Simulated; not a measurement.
Take Zr in the hcp (Mg type) structure (space group P6_3/mmc, No. 194; a = 3.185 Å, c = 5.117 Å) as the base.

Now apply this change: Mn takes the place of Zr on all its sites; the structure is relaxed again.

Levels (PAW, earlier PAW set): PBEsol (420 eV, spin-orbit coupling left out); r2SCAN (500 eV, scalar-relativistic without spin-orbit coupling).

The geometry is relaxed with PBEsol.

```
Item              Result
---------------  -------
PBEsol pressure  0.0 GPa
```

With r2SCAN at the same geometry, the pressure goes from zero to 3.3 GPa.

Single points use the geometry relaxed with PBEsol. Their cutoffs differ, which shifts pressures a little. No phonon test of stability was made. For Mn in this form, whether it has been made was not checked. Starting moments died away, wholly or in part, for Zr → Mn; another magnetic solution may exist. All final runs are without spin polarisation. This is not the structure that Mn has at room temperature and ambient pressure.
